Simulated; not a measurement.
A run: non-magnetic CrF6 in its 7-atom primitive cell, reached from an antiparallel (↑↓) start in a doubled cell of 14 atoms; PBEsol+U (U_eff on d states: Cr 3.70 eV), without spin-orbit coupling.

Input:

Input:
```yaml
crystal:
  lattice:
    - [2.640881942, 1.5247139001, 4.7869538156]
    - [-2.640881942, 1.5247139001, 4.7869538156]
    - [0, -3.0494278002, 4.7869538156]
  atoms:
    - { symbol: Cr, position: [0, 0, 0] }
    - { symbol: F, position: [0.1992190444, 0.9277761365, 0.6644279765] }
    - { symbol: F, position: [0.8007809556, 0.0722238635, 0.3355720235] }
    - { symbol: F, position: [0.9277761365, 0.6644279765, 0.1992190444] }
    - { symbol: F, position: [0.0722238635, 0.3355720235, 0.8007809556] }
    - { symbol: F, position: [0.6644279765, 0.1992190444, 0.9277761365] }
    - { symbol: F, position: [0.3355720235, 0.8007809556, 0.0722238635] }
basis: { ecutwfc: 420, ecutrho_ratio: 4, xc_grid: 2, fft_grid_basis: typed }
kpoints: { mp_grid: { grid: [8, 8, 8] } }
hamiltonian:
  xc: pbesol
  dispersion: none
  pseudopotentials: { kind: paw }
  hubbard:
    projectors: ortho-atomic
    sites:
      - { species: Cr, l: d, u_eff: 3.7 }
scf: { occupations: { method: fermi_dirac, width: 0.05 }, convergence: { dr2_threshold: 0.0000000007 } }
output: { forces: true, stress: true }
checkpoint: { write: state.ck, write_every: 1000 }
```

Output (explanatory and most iteration lines left out):

```
Pseudopotential: Cr, paw, valence charge 14
Pseudopotential: F, paw, valence charge 7
Crystal: 7 atoms, lattice volume = 115.651 Å³
Basis set: ecut = 420 eV, 2259 PW (Γ), exchange–correlation on 80×80×80 points (8 copies of the dense FFT grid, shifted against one another)
Bands: 35, of which v1, the nominal top of the filled ones, is band 28 counted from 1 (27 counted from 0)
Symmetry: 6 space group operations
Space group: R-3 (ITA 148), of the structure as read, at distance tolerance 4.9e-5 Å
k-points: 90 of 512
Functional: x = pbesol(κ = 0.804, μ = 0.12345679012345678), c = pbesol(β = 0.046)
SCF iter   1: F=—  HF=-8146.190964 eV  |F-HF|=—  |Δ(HF+E_count)|=         —  Δρ=1.11e-1  dr2=1.90e1  ethr=3.10e-3  ⟨swp⟩=6.3  Hψ=13181  notcnv=0
SCF iter   2: F=—  HF=-8150.269528 eV  |F-HF|=—  |Δ(HF+E_count)|=    4.08e0  Δρ=1.77e-1  dr2=3.61e1  ethr=3.10e-3  ⟨swp⟩=3.8  Hψ=7716  notcnv=0  recentre
SCF 1 converged in 14 iterations: F = -8145.003369 eV  dr2 = 1.09e-10
SCF converged after 14 iterations
Free energy (F): -8145.003369 eV
Internal energy: -8145.003369 eV  (E = F + TS)
E sigma→0 (E₀):  -8145.003369 eV
Fermi energy:    -1.875609 eV
--- Forces (eV/Å), atoms counted from 1 ---
  atom   1  Cr     0.00000000     0.00000000     0.00000000
  atom   2  F     -0.00002574    -0.00005572     0.00004967
  atom   3  F      0.00002574     0.00005572    -0.00004967
  atom   4  F     -0.00003539     0.00005015     0.00004967
  atom   5  F      0.00003539    -0.00005015    -0.00004967
  atom   6  F      0.00006113     0.00000557     0.00004967
  atom   7  F     -0.00006113    -0.00000557    -0.00004967
--- Stress (GPa, compression-positive) ---
        0.008646      -0.000000      -0.000000
        0.000000       0.008646       0.000000
       -0.000000       0.000000       0.008689
  P = ⅓ Tr σ = 0.0087 GPa (0.087 kbar)
```

The crystal consists of separate CrF6 molecules, and the cell was relaxed at this level, which has no dispersion correction: the spacing between molecules, and so the volume at which the pressure vanishes, is unreliable. Whether these cells are dynamically stable was not tested. The starting moments died away, so the doubled cell was reduced to the primitive one and the final run made without spin polarisation; another magnetic solution may exist. The cell was made from CrF6 (space group R-3, No. 148; non-magnetic; a cell from a computed database, its experimental status unchecked) by doubling it along q = (0, 0, 1/2) with antiparallel starting moments on Cr; the run shown ends in the same non-magnetic state as the unchanged crystal. The U values are a database's picks, fitted on other projectors than the ortho-atomic ones used here.
